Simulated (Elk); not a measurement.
```xyz
1
Lattice="0.0000 1.9095 1.9095 1.9095 0.0000 1.9095 1.9095 1.9095 0.0000" Properties=species:S:1:pos:R:3 pbc="T T T"
Rh     0.0000     0.0000     0.0000
```

Level of theory: PBE, all-electron FP-LAPW, Elk's shipped species files, LAPW+lo basis (Elk).

The set-up and first iterations of an Elk log for Rh (Fm-3m, 1 atom in the cell):

```
│ Elk code version 10.2.4 │

All units are atomic (Hartree, Bohr, etc.)

│ Ground-state run starting from atomic densities │

Lattice vectors :
   0.000000000       3.608432035       3.608432035
   3.608432035       0.000000000       3.608432035
   3.608432035       3.608432035       0.000000000

Unit cell volume      :    93.96921198
Brillouin zone volume :    2.639696643

Muffin-tin inner radius fraction :   0.1000000000E-01

Nuclei treated as point charges

Species :    1 (Rh)
 parameters loaded from : Rh.in
 name : rhodium
 nuclear charge    :   -45.00000000
 electronic charge :    45.00000000
 atomic mass :    187585.2510
 muffin-tin radius :    2.392000000
 number of radial points in muffin-tin :    597
 atomic positions (lattice), magnetic fields (Cartesian) :
   1 :   0.00000000  0.00000000  0.00000000    0.00000000  0.00000000  0.00000000

Total number of atoms per unit cell :    1

Spin treatment :
 spin-unpolarised

   [... lines left out ...]
 using average radius
Maximum |G+k| for APW functions       :    3.344481605
Maximum (1/2)|G+k|²                   :    5.592778604
Maximum |G| for potential and density :    14.00000000
 potential will be trimmed for |G| > 2 gkmax
Constant for pseudocharge density :    8
Radial integration step length :    4

G-vector grid sizes :     24    24    24
Number of G-vectors :     4285

Maximum angular momentum used for
 APW functions                      :    8
 outer part of muffin-tin           :    6
 inner part of muffin-tin           :    1

Total nuclear charge    :   -45.00000000
Total core charge       :    28.00000000
Total valence charge    :    17.00000000
Total excess charge     :    0.000000000
Total electronic charge :    45.00000000

Effective Wigner radius, rₛ :   0.7929177756

Number of empty states         :    4
Total number of valence states :   13
Total number of core states    :   28

Total number of local-orbitals :   18

Exchange-correlation functional :     20     0     0
 Perdew-Burke-Ernzerhof, Phys. Rev. Lett. 77, 3865 (1996)
 gradient requirement :    1
 generalised gradient approximation (GGA)

Smearing type :    3
 Fermi-Dirac
Smearing width :   0.3674930000E-02
Effective electronic temperature (K) :    1160.451112

Mixing type :    3
 Broyden mixing, J. Phys. A: Math. Gen. 17, L317 (1984)

Kohn-Sham potential initialised from atomic data
│ Self-consistent loop started │
│ Loop number : 1 │
 total energy                :     -4782.99619418
│ Loop number : 2 │
 total energy                :     -4783.21650022
RMS change in Kohn-Sham potential (target) :   0.1727472320     (  0.3700000000E-15)
Absolute change in total energy (target)   :   0.2203060463     (  0.3700000000E-13)
│ Loop number : 3 │
 total energy                :     -4783.54351104
RMS change in Kohn-Sham potential (target) :   0.1630755177     (  0.3700000000E-15)
Absolute change in total energy (target)   :   0.3820873280     (  0.3700000000E-13)
│ Loop number : 4 │
 total energy                :     -4783.66295554
RMS change in Kohn-Sham potential (target) :   0.1548307482     (  0.3700000000E-15)
Absolute change in total energy (target)   :   0.2149663350     (  0.3700000000E-13)
│ Loop number : 5 │
 total energy                :     -4784.46980262
RMS change in Kohn-Sham potential (target) :   0.8031653009E-01 (  0.3700000000E-15)
Absolute change in total energy (target)   :   0.8605886586     (  0.3700000000E-13)
│ Loop number : 6 │
 total energy                :     -4785.07640650
RMS change in Kohn-Sham potential (target) :   0.2632866229E-01 (  0.3700000000E-15)
Absolute change in total energy (target)   :   0.8217510466     (  0.3700000000E-13)
│ Loop number : 7 │
 total energy                :     -4785.34601883
RMS change in Kohn-Sham potential (target) :   0.1187421784E-02 (  0.3700000000E-15)
   [... lines left out ...]
```

### Question
Will this run converge, and how will it end?

### Answer
The run ended unconverged after 100 iterations. The targets for the energy and the potential are too tight: the one for the energy lies below the round-off of double precision for a total energy of this size. The total energy had nonetheless settled to its last printed digit, so the run missed its targets but didn't diverge. Rh is a metal, and the small band gaps printed at the end are only spacings between levels on the k-mesh. The log goes on:

```
 total energy                :     -4785.34252484
RMS change in Kohn-Sham potential (target) :   0.2457695158E-08 (  0.3700000000E-15)
   [... lines left out ...]
RMS change in Kohn-Sham potential (target) :   0.2353336741E-08 (  0.3700000000E-15)
Absolute change in total energy (target)   :   0.1411171979E-07 (  0.3700000000E-13)
│ Loop number : 98 │
 total energy                :     -4785.34252483
RMS change in Kohn-Sham potential (target) :   0.2453079582E-08 (  0.3700000000E-15)
Absolute change in total energy (target)   :   0.1166608854E-07 (  0.3700000000E-13)
│ Loop number : 99 │
 total energy                :     -4785.34252484
RMS change in Kohn-Sham potential (target) :   0.2485501885E-08 (  0.3700000000E-15)
Absolute change in total energy (target)   :   0.1033549779E-07 (  0.3700000000E-13)
│ Loop number : 100 │
Reached self-consistent loops maximum

Energies :
 Fermi                       :     0.437759127273
 total energy                :     -4785.34252485

Density of states at Fermi energy :    36.22852415
 (states/Hartree/unit cell)

Estimated indirect band gap :   0.2121679687E-03
 from k-point    100 to k-point     19
Estimated direct band gap   :   0.6907293529E-02
 at k-point     37

Charges :
 core                        :    28.00000000
 valence                     :    17.00000000
 interstitial                :    1.506726947
 muffin-tins (core leakage)
  species :    1 (Rh)
   atom    1                 :    43.49327305     (  0.7831409476E-07)
 total in muffin-tins        :    43.49327305
 total calculated charge     :    45.00262195
 total charge                :    45.00000000
 error                       :   0.2621946186E-02

│ Self-consistent loop stopped │
```

The starting cell has typed, rounded lattice constants, without a prior relaxation at this level. Its lattice was rescaled by up to half a per cent. Values depend on the basis (sphere radii, cutoffs, local orbitals), which need not be converged.

The run was DFT, PBE, all-electron FP-LAPW, Elk's shipped species files, LAPW+lo basis. Main settings of its input:

```
setting           value
--------  -------------
xctype               20
rgkmax                8
swidth    0.00367493 Ha
ngridk         15 15 15
gmaxvr        14 1/bohr
nxoapwlo              1
rmtscf             0.92
epspot       3.7e-16 Ha
epsengy      3.7e-14 Ha
maxscl              100
```
